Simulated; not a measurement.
Electronic density of states of amorphous alumina (Al42O63), density 3.17 g/cm³, on a 2×2×2 Γ-centred mesh with a Gaussian width of 0.1 eV; energies count from the Fermi level, whose place inside the gap is arbitrary. Cell and mesh are small, so fine structure isn't converged. The numbers are results of PBE, scalar-relativistic without spin-orbit coupling (plane waves to 420 eV, PAW), not measurements. Sampling: a 2×2×2 Γ-centred mesh; Fermi-Dirac width 0.02 eV; no spin polarisation. At PBE the levels at the filled edge of the gap are localised (band-tail or defect states), and the nearest spread-out levels lie 4.0 eV apart at the zone centre.

A CHGNet melt-quench gave the starting glass, which DFT then relaxed. O atoms were pushed apart under 1.9 Å during the dynamics, to hinder bonds among them. The hot cell started wider than the set density and was brought back towards it in steps. It is the lowest in DFT energy of 2 quenches. It is a model cell: composition and starting density were chosen by hand, and all elements were melted together. No dispersion term was used. Its density started from a set value of 3.19 and ended at 3.17 g/cm³. The simulated quench (nominally 110 K/ps over its main leg) is rapid and tends to freeze in more defects than a deposited or slowly cooled glass has. A cell of this size samples the disorder only roughly. Volume and shape were free in the relaxation.

```json
[
 {"E - EF (eV)": "-12.00", "states/(eV atom)": "0.00"},
 {"E - EF (eV)": "-11.90", "states/(eV atom)": "0.00"},
 {"E - EF (eV)": "-11.80", "states/(eV atom)": "0.00"},
 {"E - EF (eV)": "-11.70", "states/(eV atom)": "0.00"},
 {"E - EF (eV)": "-11.60", "states/(eV atom)": "0.00"},
 {"E - EF (eV)": "-11.50", "states/(eV atom)": "0.00"},
 {"E - EF (eV)": "-11.40", "states/(eV atom)": "0.00"},
 {"E - EF (eV)": "-11.30", "states/(eV atom)": "0.00"},
 {"E - EF (eV)": "-11.20", "states/(eV atom)": "0.00"},
 {"E - EF (eV)": "-11.10", "states/(eV atom)": "0.00"},
 {"E - EF (eV)": "-11.00", "states/(eV atom)": "0.00"},
 {"E - EF (eV)": "-10.90", "states/(eV atom)": "0.00"},
 {"E - EF (eV)": "-10.80", "states/(eV atom)": "0.00"},
 {"E - EF (eV)": "-10.70", "states/(eV atom)": "0.00"},
 {"E - EF (eV)": "-10.60", "states/(eV atom)": "0.00"},
 {"E - EF (eV)": "-10.50", "states/(eV atom)": "0.00"},
 {"E - EF (eV)": "-10.40", "states/(eV atom)": "0.00"},
 {"E - EF (eV)": "-10.30", "states/(eV atom)": "0.00"},
 {"E - EF (eV)": "-10.20", "states/(eV atom)": "0.00"},
 {"E - EF (eV)": "-10.10", "states/(eV atom)": "0.00"},
 {"E - EF (eV)": "-10.00", "states/(eV atom)": "0.00"},
 {"E - EF (eV)": "-9.90", "states/(eV atom)": "0.00"},
 {"E - EF (eV)": "-9.80", "states/(eV atom)": "0.00"},
 {"E - EF (eV)": "-9.70", "states/(eV atom)": "0.00"},
 {"E - EF (eV)": "-9.60", "states/(eV atom)": "0.00"},
 {"E - EF (eV)": "-9.50", "states/(eV atom)": "0.00"},
 {"E - EF (eV)": "-9.40", "states/(eV atom)": "0.00"},
 {"E - EF (eV)": "-9.30", "states/(eV atom)": "0.00"},
 {"E - EF (eV)": "-9.20", "states/(eV atom)": "0.00"},
 {"E - EF (eV)": "-9.10", "states/(eV atom)": "0.00"},
 {"E - EF (eV)": "-9.00", "states/(eV atom)": "0.02"},
 {"E - EF (eV)": "-8.90", "states/(eV atom)": "0.07"},
 {"E - EF (eV)": "-8.80", "states/(eV atom)": "0.11"},
 {"E - EF (eV)": "-8.70", "states/(eV atom)": "0.13"},
 {"E - EF (eV)": "-8.60", "states/(eV atom)": "0.20"},
 {"E - EF (eV)": "-8.50", "states/(eV atom)": "0.32"},
 {"E - EF (eV)": "-8.40", "states/(eV atom)": "0.36"},
 {"E - EF (eV)": "-8.30", "states/(eV atom)": "0.39"},
 {"E - EF (eV)": "-8.20", "states/(eV atom)": "0.35"},
 {"E - EF (eV)": "-8.10", "states/(eV atom)": "0.34"},
 {"E - EF (eV)": "-8.00", "states/(eV atom)": "0.41"},
 {"E - EF (eV)": "-7.90", "states/(eV atom)": "0.45"},
 {"E - EF (eV)": "-7.80", "states/(eV atom)": "0.42"},
 {"E - EF (eV)": "-7.70", "states/(eV atom)": "0.39"},
 {"E - EF (eV)": "-7.60", "states/(eV atom)": "0.38"},
 {"E - EF (eV)": "-7.50", "states/(eV atom)": "0.41"},
 {"E - EF (eV)": "-7.40", "states/(eV atom)": "0.42"},
 {"E - EF (eV)": "-7.30", "states/(eV atom)": "0.40"},
 {"E - EF (eV)": "-7.20", "states/(eV atom)": "0.42"},
 {"E - EF (eV)": "-7.10", "states/(eV atom)": "0.42"},
 {"E - EF (eV)": "-7.00", "states/(eV atom)": "0.39"},
 {"E - EF (eV)": "-6.90", "states/(eV atom)": "0.42"},
 {"E - EF (eV)": "-6.80", "states/(eV atom)": "0.48"},
 {"E - EF (eV)": "-6.70", "states/(eV atom)": "0.51"},
 {"E - EF (eV)": "-6.60", "states/(eV atom)": "0.53"},
 {"E - EF (eV)": "-6.50", "states/(eV atom)": "0.57"},
 {"E - EF (eV)": "-6.40", "states/(eV atom)": "0.53"},
 {"E - EF (eV)": "-6.30", "states/(eV atom)": "0.51"},
 {"E - EF (eV)": "-6.20", "states/(eV atom)": "0.55"},
 {"E - EF (eV)": "-6.10", "states/(eV atom)": "0.55"},
 {"E - EF (eV)": "-6.00", "states/(eV atom)": "0.55"},
 {"E - EF (eV)": "-5.90", "states/(eV atom)": "0.54"},
 {"E - EF (eV)": "-5.80", "states/(eV atom)": "0.57"},
 {"E - EF (eV)": "-5.70", "states/(eV atom)": "0.58"},
 {"E - EF (eV)": "-5.60", "states/(eV atom)": "0.61"},
 {"E - EF (eV)": "-5.50", "states/(eV atom)": "0.57"},
 {"E - EF (eV)": "-5.40", "states/(eV atom)": "0.55"},
 {"E - EF (eV)": "-5.30", "states/(eV atom)": "0.58"},
 {"E - EF (eV)": "-5.20", "states/(eV atom)": "0.62"},
 {"E - EF (eV)": "-5.10", "states/(eV atom)": "0.62"},
 {"E - EF (eV)": "-5.00", "states/(eV atom)": "0.60"},
 {"E - EF (eV)": "-4.90", "states/(eV atom)": "0.63"},
 {"E - EF (eV)": "-4.80", "states/(eV atom)": "0.66"},
 {"E - EF (eV)": "-4.70", "states/(eV atom)": "0.66"},
 {"E - EF (eV)": "-4.60", "states/(eV atom)": "0.69"},
 {"E - EF (eV)": "-4.50", "states/(eV atom)": "0.68"},
 {"E - EF (eV)": "-4.40", "states/(eV atom)": "0.69"},
 {"E - EF (eV)": "-4.30", "states/(eV atom)": "0.69"},
 {"E - EF (eV)": "-4.20", "states/(eV atom)": "0.67"},
 {"E - EF (eV)": "-4.10", "states/(eV atom)": "0.64"},
 {"E - EF (eV)": "-4.00", "states/(eV atom)": "0.66"},
 {"E - EF (eV)": "-3.90", "states/(eV atom)": "0.70"},
 {"E - EF (eV)": "-3.80", "states/(eV atom)": "0.78"},
 {"E - EF (eV)": "-3.70", "states/(eV atom)": "0.81"},
 {"E - EF (eV)": "-3.60", "states/(eV atom)": "0.78"},
 {"E - EF (eV)": "-3.50", "states/(eV atom)": "0.78"},
 {"E - EF (eV)": "-3.40", "states/(eV atom)": "0.78"},
 {"E - EF (eV)": "-3.30", "states/(eV atom)": "0.73"},
 {"E - EF (eV)": "-3.20", "states/(eV atom)": "0.70"},
 {"E - EF (eV)": "-3.10", "states/(eV atom)": "0.64"},
 {"E - EF (eV)": "-3.00", "states/(eV atom)": "0.63"},
 {"E - EF (eV)": "-2.90", "states/(eV atom)": "0.69"},
 {"E - EF (eV)": "-2.80", "states/(eV atom)": "0.65"},
 {"E - EF (eV)": "-2.70", "states/(eV atom)": "0.58"},
 {"E - EF (eV)": "-2.60", "states/(eV atom)": "0.48"},
 {"E - EF (eV)": "-2.50", "states/(eV atom)": "0.46"},
 {"E - EF (eV)": "-2.40", "states/(eV atom)": "0.42"},
 {"E - EF (eV)": "-2.30", "states/(eV atom)": "0.31"},
 {"E - EF (eV)": "-2.20", "states/(eV atom)": "0.23"},
 {"E - EF (eV)": "-2.10", "states/(eV atom)": "0.10"},
 {"E - EF (eV)": "-2.00", "states/(eV atom)": "0.01"},
 {"E - EF (eV)": "-1.90", "states/(eV atom)": "0.00"},
 {"E - EF (eV)": "-1.80", "states/(eV atom)": "0.02"},
 {"E - EF (eV)": "-1.70", "states/(eV atom)": "0.09"},
 {"E - EF (eV)": "-1.60", "states/(eV atom)": "0.07"},
 {"E - EF (eV)": "-1.50", "states/(eV atom)": "0.01"},
 {"E - EF (eV)": "-1.40", "states/(eV atom)": "0.00"},
 {"E - EF (eV)": "-1.30", "states/(eV atom)": "0.00"},
 {"E - EF (eV)": "-1.20", "states/(eV atom)": "0.00"},
 {"E - EF (eV)": "-1.10", "states/(eV atom)": "0.00"},
 {"E - EF (eV)": "-1.00", "states/(eV atom)": "0.00"},
 {"E - EF (eV)": "-0.90", "states/(eV atom)": "0.00"},
 {"E - EF (eV)": "-0.80", "states/(eV atom)": "0.00"},
 {"E - EF (eV)": "-0.70", "states/(eV atom)": "0.00"},
 {"E - EF (eV)": "-0.60", "states/(eV atom)": "0.00"},
 {"E - EF (eV)": "-0.50", "states/(eV atom)": "0.00"},
 {"E - EF (eV)": "-0.40", "states/(eV atom)": "0.00"},
 {"E - EF (eV)": "-0.30", "states/(eV atom)": "0.00"},
 {"E - EF (eV)": "-0.20", "states/(eV atom)": "0.00"},
 {"E - EF (eV)": "-0.10", "states/(eV atom)": "0.00"},
 {"E - EF (eV)": "0.00", "states/(eV atom)": "0.00"},
 {"E - EF (eV)": "0.10", "states/(eV atom)": "0.00"},
 {"E - EF (eV)": "0.20", "states/(eV atom)": "0.00"},
 {"E - EF (eV)": "0.30", "states/(eV atom)": "0.00"},
 {"E - EF (eV)": "0.40", "states/(eV atom)": "0.00"},
 {"E - EF (eV)": "0.50", "states/(eV atom)": "0.00"},
 {"E - EF (eV)": "0.60", "states/(eV atom)": "0.00"},
 {"E - EF (eV)": "0.70", "states/(eV atom)": "0.00"},
 {"E - EF (eV)": "0.80", "states/(eV atom)": "0.00"},
 {"E - EF (eV)": "0.90", "states/(eV atom)": "0.00"},
 {"E - EF (eV)": "1.00", "states/(eV atom)": "0.00"},
 {"E - EF (eV)": "1.10", "states/(eV atom)": "0.00"},
 {"E - EF (eV)": "1.20", "states/(eV atom)": "0.00"},
 {"E - EF (eV)": "1.30", "states/(eV atom)": "0.00"},
 {"E - EF (eV)": "1.40", "states/(eV atom)": "0.00"},
 {"E - EF (eV)": "1.50", "states/(eV atom)": "0.00"},
 {"E - EF (eV)": "1.60", "states/(eV atom)": "0.01"},
 {"E - EF (eV)": "1.70", "states/(eV atom)": "0.01"},
 {"E - EF (eV)": "1.80", "states/(eV atom)": "0.00"},
 {"E - EF (eV)": "1.90", "states/(eV atom)": "0.00"},
 {"E - EF (eV)": "2.00", "states/(eV atom)": "0.00"},
 {"E - EF (eV)": "2.10", "states/(eV atom)": "0.00"},
 {"E - EF (eV)": "2.20", "states/(eV atom)": "0.02"},
 {"E - EF (eV)": "2.30", "states/(eV atom)": "0.04"},
 {"E - EF (eV)": "2.40", "states/(eV atom)": "0.04"},
 {"E - EF (eV)": "2.50", "states/(eV atom)": "0.03"},
 {"E - EF (eV)": "2.60", "states/(eV atom)": "0.02"},
 {"E - EF (eV)": "2.70", "states/(eV atom)": "0.03"},
 {"E - EF (eV)": "2.80", "states/(eV atom)": "0.05"},
 {"E - EF (eV)": "2.90", "states/(eV atom)": "0.06"},
 {"E - EF (eV)": "3.00", "states/(eV atom)": "0.05"},
 {"E - EF (eV)": "3.10", "states/(eV atom)": "0.06"},
 {"E - EF (eV)": "3.20", "states/(eV atom)": "0.06"},
 {"E - EF (eV)": "3.30", "states/(eV atom)": "0.03"},
 {"E - EF (eV)": "3.40", "states/(eV atom)": "0.02"},
 {"E - EF (eV)": "3.50", "states/(eV atom)": "0.04"},
 {"E - EF (eV)": "3.60", "states/(eV atom)": "0.07"},
 {"E - EF (eV)": "3.70", "states/(eV atom)": "0.08"},
 {"E - EF (eV)": "3.80", "states/(eV atom)": "0.10"},
 {"E - EF (eV)": "3.90", "states/(eV atom)": "0.12"},
 {"E - EF (eV)": "4.00", "states/(eV atom)": "0.12"},
 {"E - EF (eV)": "4.10", "states/(eV atom)": "0.13"},
 {"E - EF (eV)": "4.20", "states/(eV atom)": "0.14"},
 {"E - EF (eV)": "4.30", "states/(eV atom)": "0.16"},
 {"E - EF (eV)": "4.40", "states/(eV atom)": "0.17"},
 {"E - EF (eV)": "4.50", "states/(eV atom)": "0.15"},
 {"E - EF (eV)": "4.60", "states/(eV atom)": "0.17"},
 {"E - EF (eV)": "4.70", "states/(eV atom)": "0.20"},
 {"E - EF (eV)": "4.80", "states/(eV atom)": "0.22"},
 {"E - EF (eV)": "4.90", "states/(eV atom)": "0.22"},
 {"E - EF (eV)": "5.00", "states/(eV atom)": "0.25"},
 {"E - EF (eV)": "5.10", "states/(eV atom)": "0.30"},
 {"E - EF (eV)": "5.20", "states/(eV atom)": "0.34"},
 {"E - EF (eV)": "5.30", "states/(eV atom)": "0.35"},
 {"E - EF (eV)": "5.40", "states/(eV atom)": "0.35"},
 {"E - EF (eV)": "5.50", "states/(eV atom)": "0.36"},
 {"E - EF (eV)": "5.60", "states/(eV atom)": "0.33"},
 {"E - EF (eV)": "5.70", "states/(eV atom)": "0.31"},
 {"E - EF (eV)": "5.80", "states/(eV atom)": "0.35"},
 {"E - EF (eV)": "5.90", "states/(eV atom)": "0.38"},
 {"E - EF (eV)": "6.00", "states/(eV atom)": "0.38"},
 {"E - EF (eV)": "6.10", "states/(eV atom)": "0.35"},
 {"E - EF (eV)": "6.20", "states/(eV atom)": "0.32"}
]
```

The level gap on this mesh is 3.28 eV; the broadening fills part of it in the curve.
